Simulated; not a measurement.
The reference is CdS in the zinc blende structure (space group F-43m, No. 216).

```
CELL_PARAMETERS angstrom
      0.00000     2.96355     2.96355
      2.96355     0.00000     2.96355
      2.96355     2.96355     0.00000
ATOMIC_POSITIONS crystal
  S  0.75000 0.75000 0.75000
  Cd 0.00000 0.00000 0.00000
```

Cartesian axes are those of the cell as printed.

Computed with PBE, no spin-orbit coupling, earlier PAW set.

Strains are applied to the cell and any free atomic positions relax; under stress the whole cell relaxes.

One change was made to it. Results:

The band gap decreases by 0.19 eV, from 1.04 eV to 0.85 eV; the energy increases by 12 meV/atom; the valence-band top at Γ (three highest levels, from the VBM) changes from 0.00, 0.00, 0.00 eV to 0.00, -0.18, -0.28 eV.

Task: Which change produced these results?
(A) uniaxial stress, 1 GPa compression along x
(B) tensor shear ε_yz = −3.81 %
(C) uniaxial strain ε_zz = +1.82 %

Result: B, tensor shear ε_yz = −3.81 %. For comparison, the band gap in the other runs: uniaxial strain ε_zz = +1.82 % gives 0.98 eV; uniaxial stress, 1 GPa compression along x gives 0.95 eV.

Beyond what the load breaks, stability against distortions was not tested.
